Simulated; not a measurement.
Base system: Cs in the fcc (Cu type) structure (space group Fm-3m, No. 225; a = 7.5772 Å; relaxed with 0.1 eV smearing). Axes: x, y, z lie along the cube axes.

Level of theory: PBEsol/PAW, no spin-orbit coupling.

Modification: the cell is stretched by 2.37 % along z with no lateral relaxation, atoms relaxed at fixed cell.

### Question
What does the calculation give for the energy relative to the base after the change?

### Answer
The energy grows by 0.4 meV/atom.

### Question
What does the calculation give for the stress after the change?

### Answer
The stress (xx, yy, zz, yz, xz, xy; compression positive) comes out as (0.0, 0.0, -0.1, 0.0, 0.0, 0.0) GPa.

The cells carry an imposed strain or load. Stability against distortions was not tested. All final runs are without spin polarisation. This is not the structure that Cs has at room temperature and ambient pressure.
